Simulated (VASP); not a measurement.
**KMgF3: stress against strain**

KMgF3 (cubic perovskite, Pm-3m, 13.231 Å³/atom and stress up to 0.05 GPa in the relaxed cell, cube axes along x, y and z) under a strain ε along a cube axis (axis z), the other axes held. PBE in VASP (plane waves, PAW), 600 eV, 8×8×8 Γ-centred mesh, Gaussian smearing 0.05 eV; ions are relaxed, or left where forces stay under 0.02 eV/Å, within the symmetry of each cell. Stress is positive for a compressed cell.

Here s stands for strain and y for stress zz.

```
strain (%)  stress zz (GPa)
----------  ---------------
-3.00                     ?
-1.50                  1.98
-1.00                  1.27
-0.50                  0.59
0.00                  -0.05
0.50                  -0.66
1.00                  -1.23
1.50                  -1.78
```

**Question.** Fit y against s with a straight line, and predict the withheld value at s = -3.00.

**Answer.** Means: s 0, y 0.017. About the means, the sum of products is -8.7650 and the sum of squares of s is 7.0000; the slope is their ratio. Least squares gives y = 0.017 - 1.2521·s. Residuals (row less fit): 0.085, 0.001, -0.053, -0.067, -0.051, 0.005, 0.081; standard error 0.069 (degrees of freedom: 5). The slope gives the elastic constant C11 = 125 ± 3 GPa (± standard error of the fit, which holds the terms cut off). At the withheld row, y = 0.017 - 1.2521 × (-3.0) = 3.773 GPa. The calculation gives 4.37 GPa, 0.597 GPa above the prediction (9.7 % of the range of y in the table). The row lies outside the fitted rows, so this is an extrapolation. From the scatter of the fitted rows alone, a prediction at this place has a standard error of 0.107 GPa, so the miss is 5.6 times that.

A polynomial of degree 2 through the 12 other runs of the series gives 4.33 there, so most of the miss is curvature that the fit leaves out. The primitive cell can neither tilt nor turn polar against its symmetry, as such crystals can under strain. Rows are the converged runs of the series near zero and its far end, less any whose ions stayed unrelaxed beside relaxed ones; series whose fitted rows scatter by over a few per cent of the range, as at a crossing or softening among them, aren't shown in this form. Most that stay on the fit to the last digits aren't either.
